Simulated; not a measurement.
## A computed series for PtS: response to strain

The parent structure is PtS (space group P4_2/mmc, No. 131; a = 3.4751 Å, c = 6.0673 Å). Axes: x, y, z lie along a, b, c of the conventional cell.

Strains are applied to the cell and any free atomic positions relax.

The values are results of PBEsol (PAW, spin-orbit coupling left out), not measurements.

```
uniaxial strain ε_xx (%)  band gap (eV)
------------------------  -------------
0                                  0.52
0.6                                0.49
1.2                                0.45
1.8                                   ?
2.4                                0.38
3                                  0.34
```

**Question.** Fit E_g = E₀ + Dε (ε in %) to the rows shown and predict the withheld row.

**Answer.** Least squares on the printed values gives E₀ = 0.52 eV, D = -60.3 meV per % of strain (largest residual 0.00 eV); this predicts 0.41 eV, and the run gives 0.42 eV, in agreement.

Spin-orbit coupling, missing from the scalar runs, can matter with Pt. Stability against distortions was not tested.
